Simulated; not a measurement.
Consider this model of molten alumina (Al₃₂O₄₈). The frame is taken from the liquid, at a set temperature of 3000 K (the stretch ran at a mean of 3391 K), run with the CHGNet potential and a short-range wall. O atoms were pushed apart under 1.9 Å during the dynamics, to hinder bonds among them. The volume is set by the preparation, not predicted. It is a model cell: composition and starting density were chosen by hand, and all elements were melted together. The stretch lasted under a few ps.

```
Al2O3
1.0
    9.81846     0.00000     0.00000
    0.00000     9.81846     0.00000
    0.00000     0.00000     9.81846
Al O
32 48
Direct
  0.32884   0.62807   0.42129
  0.80109   0.40428   0.02886
  0.72909   0.64943   0.63660
  0.07297   0.13930   0.14757
  0.47618   0.51830   0.16901
  0.03205   0.84736   0.13721
  0.65737   0.15091   0.40934
  0.42912   0.97505   0.50367
  0.18716   0.97554   0.64867
  0.93296   0.78885   0.71217
  0.33242   0.70845   0.99171
  0.69986   0.50679   0.35420
  0.48343   0.41766   0.54177
  0.23505   0.33773   0.93961
  0.61756   0.82198   0.34935
  0.81127   0.03050   0.95460
  0.25534   0.19351   0.43049
  0.23702   0.26703   0.67381
  0.93135   0.35763   0.53306
  0.00425   0.73830   0.40049
  0.22739   0.68558   0.70719
  0.65530   0.96851   0.74059
  0.97206   0.48862   0.77439
  0.49346   0.41739   0.88655
  0.28333   0.89343   0.26893
  0.45558   0.17514   0.16730
  0.92219   0.34323   0.26348
  0.57418   0.96302   0.09476
  0.02564   0.63587   0.02242
  0.95826   0.06968   0.42937
  0.14238   0.47052   0.17721
  0.67285   0.32129   0.68471
  0.40387   0.30460   0.01555
  0.93257   0.49998   0.96874
  0.11613   0.36470   0.78873
  0.00294   0.17105   0.28644
  0.93896   0.75636   0.90341
  0.09708   0.23980   0.52572
  0.28341   0.84125   0.62417
  0.19099   0.09746   0.75045
  0.41548   0.03620   0.07204
  0.68655   0.48649   0.17247
  0.33067   0.53777   0.55381
  0.78228   0.34663   0.38757
  0.65898   0.95881   0.94822
  0.85757   0.38614   0.69917
  0.59788   0.97066   0.43651
  0.61944   0.10257   0.21715
  0.96976   0.01651   0.03882
  0.85921   0.25731   0.12951
  0.58679   0.49465   0.66497
  0.20544   0.98865   0.43237
  0.37404   0.65925   0.81928
  0.73701   0.82437   0.66616
  0.99702   0.70711   0.20791
  0.16063   0.75207   0.00581
  0.40894   0.79234   0.38736
  0.30288   0.49402   0.23596
  0.59481   0.26457   0.51904
  0.52803   0.51361   0.38372
  0.02651   0.46269   0.31104
  0.20778   0.51818   0.00023
  0.16315   0.96895   0.17488
  0.19540   0.73096   0.37576
  0.94144   0.60975   0.50020
  0.97342   0.90629   0.32448
  0.36012   0.30934   0.51867
  0.82419   0.05087   0.78221
  0.07336   0.63618   0.73003
  0.14698   0.28948   0.11632
  0.71761   0.69742   0.39683
  0.66430   0.82643   0.17615
  0.36779   0.35768   0.75642
  0.81507   0.14936   0.50595
  0.67517   0.39103   0.87975
  0.34123   0.19408   0.28884
  0.99056   0.91678   0.56691
  0.83165   0.62486   0.78383
  0.46795   0.59037   0.00875
  0.51545   0.04439   0.66775
```

Method: PBE, scalar-relativistic without spin-orbit coupling (plane waves to 420 eV, PAW). Sampling: the zone centre alone; Fermi-Dirac width 0.1 eV; no spin polarisation.

What static pressure (without the ions' kinetic part) does the frame have on this sampling and cutoff?

3.76 GPa

Predict the force on each atom.


| atom | Fx | Fy | Fz |
|---|---|---|---|
| Al1 | -0.21 | 1.46 | -4.73 |
| Al2 | -3.26 | -0.72 | 0.44 |
| Al3 | -0.69 | -1.08 | -0.36 |
| Al4 | 0.97 | -5.19 | -5.58 |
| Al5 | 0.38 | -1.08 | 1.74 |
| Al6 | 0.66 | 8.86 | -1.79 |
| Al7 | 2.42 | -2.34 | -1.33 |
| Al8 | 0.22 | -2.13 | 3.03 |
| Al9 | -3.95 | -2.86 | -4.55 |
| Al10 | -0.59 | -0.01 | 0.97 |
| Al11 | -0.55 | -2.76 | -3.08 |
| Al12 | 1.01 | 2.71 | -1.35 |
| Al13 | -1.42 | 2.95 | -0.85 |
| Al14 | -1.10 | 1.87 | 0.46 |
| Al15 | -1.04 | -0.05 | -2.49 |
| Al16 | 4.54 | 0.39 | -0.09 |
| Al17 | -2.05 | 0.22 | 0.07 |
| Al18 | -1.34 | 0.84 | 1.04 |
| Al19 | 0.14 | -1.17 | -0.96 |
| Al20 | 1.22 | 1.70 | -1.59 |
| Al21 | 7.65 | -0.53 | -0.76 |
| Al22 | 2.01 | 0.32 | 0.72 |
| Al23 | 1.53 | 2.38 | 2.82 |
| Al24 | -1.40 | 1.50 | -0.05 |
| Al25 | -0.83 | -1.57 | 3.20 |
| Al26 | -0.42 | 1.35 | -2.28 |
| Al27 | -1.78 | -4.03 | 0.42 |
| Al28 | 0.55 | -1.82 | 2.19 |
| Al29 | 0.10 | 1.16 | -2.20 |
| Al30 | 0.48 | -3.58 | 0.57 |
| Al31 | 2.53 | -1.44 | -0.49 |
| Al32 | 2.10 | 0.76 | 1.06 |
| O33 | 1.87 | 0.55 | 0.75 |
| O34 | 0.22 | -1.76 | 0.17 |
| O35 | 0.03 | -0.55 | 0.20 |
| O36 | -1.96 | 1.57 | 7.50 |
| O37 | 0.44 | 2.41 | 1.47 |
| O38 | -0.57 | 0.89 | 0.06 |
| O39 | 1.22 | -1.92 | 0.97 |
| O40 | 1.41 | 5.13 | 2.03 |
| O41 | -0.45 | -2.43 | -0.15 |
| O42 | -0.52 | -0.60 | -1.27 |
| O43 | -0.67 | -0.06 | 4.46 |
| O44 | 2.37 | 2.91 | 0.04 |
| O45 | -1.57 | -0.41 | -2.57 |
| O46 | -1.56 | -2.94 | -3.89 |
| O47 | -0.56 | 2.00 | 0.22 |
| O48 | -0.26 | 2.61 | 0.96 |
| O49 | -0.91 | -0.11 | 0.52 |
| O50 | -2.00 | 2.09 | -4.39 |
| O51 | 2.47 | 0.30 | -0.55 |
| O52 | 3.62 | 3.73 | 1.38 |
| O53 | -2.69 | 1.91 | -1.31 |
| O54 | -0.45 | 0.01 | -0.12 |
| O55 | -1.36 | -7.32 | -1.39 |
| O56 | 0.32 | 3.07 | 1.46 |
| O57 | 4.45 | 2.67 | -1.29 |
| O58 | 3.43 | 1.91 | 2.14 |
| O59 | -0.67 | 2.73 | 3.51 |
| O60 | -1.60 | -0.59 | -0.93 |
| O61 | 1.20 | 0.79 | 0.04 |
| O62 | -2.13 | -0.59 | 1.04 |
| O63 | 0.81 | 1.22 | -1.20 |
| O64 | -3.41 | 0.26 | -1.04 |
| O65 | -1.85 | -1.71 | 2.24 |
| O66 | -1.63 | 0.91 | 0.48 |
| O67 | -5.98 | -5.68 | -0.04 |
| O68 | -1.48 | 0.86 | -0.63 |
| O69 | -2.26 | -0.06 | -0.35 |
| O70 | 0.89 | 1.66 | -2.83 |
| O71 | 1.22 | -4.29 | 2.88 |
| O72 | -2.35 | 1.03 | 0.33 |
| O73 | 2.02 | -0.01 | 3.66 |
| O74 | 1.55 | -1.18 | -0.54 |
| O75 | -0.72 | -1.93 | 0.73 |
| O76 | 0.71 | -0.44 | -0.88 |
| O77 | 1.73 | -1.28 | 3.36 |
| O78 | -1.02 | -1.07 | -3.10 |
| O79 | 2.07 | -1.63 | 2.34 |
| O80 | -1.30 | -0.77 | -0.68 |
(forces in eV/Å)
